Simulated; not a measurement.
## A computed series for MgS: response to strain

The parent structure is MgS in the rock salt structure (space group Fm-3m, No. 225).

```yaml
crystal:
  lattice:
    - [0.00000, 2.61481, 2.61481]
    - [2.61481, 0.00000, 2.61481]
    - [2.61481, 2.61481, 0.00000]
  atoms:
    - { symbol: S, position: [0.00000, 0.00000, 0.00000] }
    - { symbol: Mg, position: [0.50000, 0.50000, 0.50000] }
```

Cartesian axes are those of the cell as printed.

Strains are applied to the cell and any free atomic positions relax; under biaxial strain the out-of-plane vector relaxes too; under stress the whole cell relaxes.

Calculations: PBE, spin-orbit coupling left out, earlier PAW set.

Notes on the quantities. pressure: mean of the normal stresses, compression positive.

```json
[
 {"variant": "base", "band gap": "2.76 eV", "electron mass": "0.52 mₑ along k, 0.29 mₑ across (at X)", "pressure": "0.00 GPa", "volume per atom": "17.88 Å³", "smallest direct gap": "3.60 eV"},
 {"variant": "biaxial strain −2.36 %, plane normal [001], relaxed out of plane", "band gap": "2.67 eV", "electron mass": "0.51 mₑ along k, 0.30 mₑ across (at X)", "pressure": "2.86 GPa", "volume per atom": "17.30 Å³", "smallest direct gap": "3.76 eV"},
 {"variant": "biaxial strain −1.88 %, plane normal [110], relaxed out of plane", "band gap": "2.57 eV", "electron mass": "–", "pressure": "2.16 GPa", "volume per atom": "17.40 Å³", "smallest direct gap": "3.64 eV"},
 {"variant": "isotropic strain +1.30 %", "band gap": "2.67 eV", "electron mass": "0.52 mₑ along k, 0.29 mₑ across (at X)", "pressure": "-2.64 GPa", "volume per atom": "18.58 Å³", "smallest direct gap": "3.31 eV"},
 {"variant": "uniaxial strain ε_yy = −1.13 %", "band gap": "2.73 eV", "electron mass": "0.51 mₑ along k, 0.30 mₑ across (at X)", "pressure": "0.89 GPa", "volume per atom": "17.68 Å³", "smallest direct gap": "3.68 eV"},
 {"variant": "uniaxial stress, 5 GPa tension along x", "band gap": "2.45 eV", "electron mass": "0.49 mₑ along k, 0.31 mₑ across (at X)", "pressure": "–", "volume per atom": "18.49 Å³", "smallest direct gap": "3.19 eV"}
]
```

Masses are band curvatures over ±0.01 Å⁻¹ around the edge. Along k means along the line from Γ to the band edge. Stability under load was not tested beyond the relaxation.
